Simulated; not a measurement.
The starting structures come from a database of crystals and need not be the phases stable at ambient conditions.

Evanescent states of ZnO (F-43m, zinc blende, 2 atoms a cell, 11.8 Å³ an atom) along the normal of (111)

All values below come from r2SCAN (plane waves, PAW).

The gap is the functional's own. No spin-orbit coupling. Mid-gap values are those at the computed energy nearest the middle.

Energies count from the valence-band top; κ is the least over a 12×12 mesh across the current.

| E (eV) | κ (1/Å) | where |
|---|---|---|
| 0.04 | 0.041 | Γ |
| 0.10 | 0.069 | Γ |
| 0.17 | 0.085 | Γ |
| 0.24 | 0.097 | Γ |
| 0.32 | 0.105 | Γ |
| 0.39 | 0.111 | Γ |
| 0.46 | 0.115 | Γ |
| 0.53 | 0.116 | Γ |
| 0.59 | 0.116 | Γ |
| 0.67 | 0.114 | Γ |
| 0.73 | 0.110 | Γ |
| 0.81 | 0.104 | Γ |
| 0.88 | 0.096 | Γ |
| 0.94 | 0.084 | Γ |
| 1.01 | 0.068 | Γ |
| 1.08 | 0.041 | Γ |

Task: How thick must the barrier be to attenuate the transmission by 10^6 when the electrodes' Fermi level lies at 0.24 eV, and what attenuation does that film give at 1.01 eV?

Result: d = 6 ln 10 / (2 × 0.097) = 71.2 Å. At 1.01 eV it gives 6 × 0.068/0.097 = 4.2 decades.
